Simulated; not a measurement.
## (Ta,W)N: Ta5W3N8

A 16-atom cell of (Ta,W)N started in the rock salt structure, site fractions Ta 0.625, W 0.375, short-range order -0.07 in the first shell of the mixed sites (0 is random, a negative value favours unlike neighbours), space group R-3m at the end, an ordered arrangement that its symmetry holds.

The mixing enthalpy is taken against the end members in the rock salt type (which need not be the stable form of TaN and WN), relaxed in the same cell and mesh, with TaN and WN held in the symmetric form, which may not be a minimum.

Method: PBE (plane waves to 420 eV, PAW). Spin–orbit coupling is left out; the runs are not spin-polarised; with elements this heavy it can move edges by tenths of an eV. Its k-point mesh 5×5×5, Fermi–Dirac width 0.05 eV.

- volume per atom: 10.59 Å³
- N–Ta bonds: 2.199 Å on average, from 2.194 to 2.201 (30)
- N–W bonds: 2.196 Å on average, from 2.195 to 2.197 (18)
- mixing enthalpy per site of the mixed sublattice: -11 meV
- departure of the mean lattice parameter from Vegard's line: under 0.15 %, inside the noise of the relaxations

```xyz
16
Lattice="-0.1549 4.3164 4.3164 4.3164 -0.1549 4.3164 4.3164 4.3164 -0.1549" Properties=species:S:1:pos:R:3 pbc="T T T"
Ta     0.0000     0.0000     0.0000
W      2.1582     2.1582    -0.0774
W      2.1582    -0.0774     2.1582
Ta     4.3164     2.0808     2.0808
W     -0.0774     2.1582     2.1582
Ta     2.0808     4.3164     2.0808
Ta     2.0808     2.0808     4.3164
Ta     4.2390     4.2390     4.2390
N      2.1171     2.1171     2.1171
N      4.2788     4.2788     2.0384
N      4.2788     2.0384     4.2788
N      6.4396     4.1992     4.1992
N      2.0384     4.2788     4.2788
N      4.1992     6.4396     4.1992
N      4.1992     4.1992     6.4396
N      6.3609     6.3609     6.3609
```
